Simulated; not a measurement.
Time series of an NVE run of SiC (zinc blende; 3C polytype), cell Si32C32, with the crystal as the starting point, above the temperature where the real material changes phase or loses its order [in the run: it stayed crystalline; density 3.02 g/cm³, volume +6 % from the start crystal's; under uneven stress (diagonal components 0.9 GPa apart)]. These are PBE (plane waves, PAW) values and carry that method's errors. Free energies are counted from the first row's. On the run's last frame a denser k-mesh moved the forces by 0.096 eV/Å rms, the static pressure by 0.07 GPa and the free energy by -56 meV/atom, which is about how far such values are converged.

| t (fs) | F − F0 (eV) | E_kin (eV) | P (GPa) |
|---|---|---|---|
| 0.0 | 0.000 | 19.546 | -0.57 |
| 30.0 | -0.949 | 20.496 | -1.20 |
| 60.0 | -0.448 | 20.002 | -0.86 |
| 90.0 | -0.941 | 20.485 | -1.65 |
| 120.0 | 2.925 | 16.638 | 0.17 |
| 150.0 | 1.658 | 17.898 | -0.70 |
| 180.0 | -2.381 | 21.923 | -0.55 |
| 210.0 | 0.192 | 19.349 | -1.57 |
| 240.0 | 0.029 | 19.526 | 0.15 |
| 270.0 | 0.911 | 18.639 | -1.33 |
| 300.0 | 0.490 | 19.062 | -0.83 |
| 330.0 | 1.738 | 17.824 | 0.94 |
| 360.0 | 1.701 | 17.850 | -0.94 |
| 390.0 | 0.334 | 19.222 | -0.05 |
| 420.0 | 1.144 | 18.399 | 0.09 |
| 450.0 | 1.465 | 18.087 | -0.04 |
| 480.0 | -0.289 | 19.828 | -1.46 |
| 510.0 | 1.101 | 18.451 | -0.81 |
| 540.0 | 0.996 | 18.557 | 0.01 |
| 570.0 | 1.195 | 18.362 | 0.34 |
| 600.0 | -1.119 | 20.660 | -1.10 |
| 630.0 | -0.302 | 19.854 | -0.16 |
| 660.0 | 2.217 | 17.346 | -0.51 |
| 690.0 | -1.127 | 20.680 | -0.46 |
| 720.0 | 0.849 | 18.695 | -1.03 |
| 750.0 | -2.317 | 21.856 | 0.05 |
| 780.0 | 2.580 | 16.979 | 0.02 |
| 810.0 | 1.995 | 17.562 | 0.43 |
| 840.0 | 0.736 | 18.811 | -0.97 |
| 870.0 | -0.343 | 19.892 | -0.09 |
| 900.0 | -0.406 | 19.951 | -0.59 |
| 930.0 | -0.544 | 20.084 | -1.59 |
| 960.0 | 1.011 | 18.551 | 0.13 |
| 990.0 | -0.086 | 19.624 | -1.75 |
| 1020.0 | -2.716 | 22.262 | -0.20 |
| 1050.0 | 1.333 | 18.218 | -1.27 |
| 1080.0 | 0.437 | 19.112 | -1.59 |
| 1110.0 | -2.647 | 22.183 | -1.08 |
| 1140.0 | 0.809 | 18.747 | -0.41 |
| 1170.0 | 0.279 | 19.267 | -1.01 |
| 1200.0 | 1.096 | 18.452 | -0.58 |
| 1230.0 | 2.296 | 17.262 | -0.22 |
| 1260.0 | -0.376 | 19.921 | -1.38 |
| 1290.0 | 0.268 | 19.284 | -0.62 |
| 1320.0 | 2.757 | 16.802 | -1.11 |
| 1350.0 | -1.457 | 21.001 | -1.16 |
| 1380.0 | 0.197 | 19.353 | -0.74 |
| 1410.0 | 1.736 | 17.818 | -0.16 |
| 1440.0 | 0.456 | 19.092 | -0.73 |
| 1470.0 | -0.823 | 20.369 | -0.74 |
| 1500.0 | 0.095 | 19.450 | -1.15 |
| 1530.0 | 1.212 | 18.345 | -0.22 |
| 1560.0 | -0.881 | 20.424 | -1.02 |
| 1590.0 | 1.806 | 17.747 | 0.43 |
| 1620.0 | -0.880 | 20.429 | -0.70 |
| 1650.0 | -0.877 | 20.415 | -0.81 |
| 1680.0 | 0.588 | 18.961 | -0.52 |
| 1710.0 | -0.834 | 20.387 | 0.13 |
| 1740.0 | -0.293 | 19.838 | -0.88 |
| 1770.0 | -1.594 | 21.139 | -0.81 |
| 1800.0 | 0.173 | 19.375 | -0.60 |
| 1830.0 | -0.121 | 19.668 | -1.10 |
| 1860.0 | 2.650 | 16.911 | 0.38 |
| 1890.0 | 0.306 | 19.247 | 0.01 |
| 1920.0 | -0.473 | 20.023 | -1.19 |
| 1950.0 | -1.528 | 21.076 | -1.94 |
| 1980.0 | -0.659 | 20.205 | -0.96 |
| 2010.0 | -0.842 | 20.383 | -1.04 |
| 2040.0 | -0.331 | 19.882 | -0.68 |

Estimate the mean temperature and pressure of the run and judge its energy conservation.

With 3N − 3 = 189 degrees of freedom, T = 2⟨E_kin⟩/((3N − 3)k_B) = 2379 ± 2 K over all steps; mean pressure -0.53 ± 0.09 GPa; F + E_kin drifts by -0.01 meV/atom per ps, negligible against the kinetic energy.
